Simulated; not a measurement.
A structure of rock-salt TiN (0 0 1) on 3C silicon carbide (0 0 1) (film strained to the substrate, faces as cut) off equilibrium:

```yaml
crystal:
  lattice:
    - [3.09713, 0.00000, -0.06955]
    - [0.00000, 3.09713, -0.01903]
    - [0.70845, -0.67511, 24.89405]
  atoms:
    - { symbol: C, position: [0.91901, 0.47683, 0.12662] }
    - { symbol: C, position: [0.41842, 0.95059, 0.03793] }
    - { symbol: C, position: [0.91490, 0.52699, 0.30043] }
    - { symbol: C, position: [0.41742, 0.00274, 0.21332] }
    - { symbol: C, position: [0.91438, 0.56772, 0.47449] }
    - { symbol: C, position: [0.41393, 0.04819, 0.38703] }
    - { symbol: Si, position: [0.91941, 0.98852, 0.16922] }
    - { symbol: Si, position: [0.42165, 0.45631, 0.08044] }
    - { symbol: Si, position: [0.91552, 0.03884, 0.34450] }
    - { symbol: Si, position: [0.41643, 0.51466, 0.25683] }
    - { symbol: Si, position: [0.41577, 0.55987, 0.43244] }
    - { symbol: N, position: [0.91569, 0.03133, 0.62820] }
    - { symbol: N, position: [0.41683, 0.48636, 0.55163] }
    - { symbol: N, position: [0.91474, 0.07801, 0.79431] }
    - { symbol: N, position: [0.41415, 0.55391, 0.71273] }
    - { symbol: N, position: [0.91289, 0.15100, 0.95609] }
    - { symbol: N, position: [0.41411, 0.60739, 0.87890] }
    - { symbol: Ti, position: [0.41487, 0.54408, 0.62813] }
    - { symbol: Ti, position: [0.91608, 0.06332, 0.53238] }
    - { symbol: Ti, position: [0.41493, 0.57747, 0.79588] }
    - { symbol: Ti, position: [0.91316, 0.05481, 0.71125] }
    - { symbol: Ti, position: [0.40938, 0.60088, 0.97080] }
    - { symbol: Ti, position: [0.91355, 0.09730, 0.87915] }
```

Level of theory: PBE (plane waves to 420 eV, PAW). Scalar-relativistic, without spin–orbit coupling; the runs are not spin-polarised. Its k-point mesh 10×10×1, Fermi–Dirac width 0.05 eV.

Task: What forces act on the atoms (eV/Å, in the order given), and what is the pressure?

Result: 
```json
[
 {"atom": "C1", "Fx": "0.018", "Fy": "-0.095", "Fz": "-0.967"},
 {"atom": "C2", "Fx": "0.017", "Fy": "-0.200", "Fz": "0.677"},
 {"atom": "C3", "Fx": "0.020", "Fy": "-0.025", "Fz": "-0.174"},
 {"atom": "C4", "Fx": "0.004", "Fy": "-0.034", "Fz": "-0.371"},
 {"atom": "C5", "Fx": "-0.044", "Fy": "0.079", "Fz": "-1.028"},
 {"atom": "C6", "Fx": "0.036", "Fy": "-0.018", "Fz": "0.188"},
 {"atom": "Si7", "Fx": "-0.017", "Fy": "-0.013", "Fz": "0.533"},
 {"atom": "Si8", "Fx": "-0.006", "Fy": "0.264", "Fz": "0.901"},
 {"atom": "Si9", "Fx": "-0.019", "Fy": "-0.026", "Fz": "-0.097"},
 {"atom": "Si10", "Fx": "0.014", "Fy": "-0.006", "Fz": "0.279"},
 {"atom": "Si11", "Fx": "-0.011", "Fy": "0.025", "Fz": "-0.084"},
 {"atom": "N12", "Fx": "-0.010", "Fy": "0.087", "Fz": "0.252"},
 {"atom": "N13", "Fx": "-0.024", "Fy": "-0.080", "Fz": "0.728"},
 {"atom": "N14", "Fx": "-0.002", "Fy": "0.005", "Fz": "0.373"},
 {"atom": "N15", "Fx": "-0.004", "Fy": "0.053", "Fz": "-0.260"},
 {"atom": "N16", "Fx": "-0.024", "Fy": "0.333", "Fz": "-0.366"},
 {"atom": "N17", "Fx": "-0.013", "Fy": "-0.051", "Fz": "0.270"},
 {"atom": "Ti18", "Fx": "0.001", "Fy": "-0.163", "Fz": "-1.110"},
 {"atom": "Ti19", "Fx": "0.027", "Fy": "-0.028", "Fz": "0.459"},
 {"atom": "Ti20", "Fx": "-0.032", "Fy": "-0.048", "Fz": "-0.661"},
 {"atom": "Ti21", "Fx": "0.044", "Fy": "0.191", "Fz": "0.543"},
 {"atom": "Ti22", "Fx": "0.037", "Fy": "-0.181", "Fz": "-0.349"},
 {"atom": "Ti23", "Fx": "-0.011", "Fy": "-0.072", "Fz": "0.264"}
]
```

Pressure: -3.93 GPa.
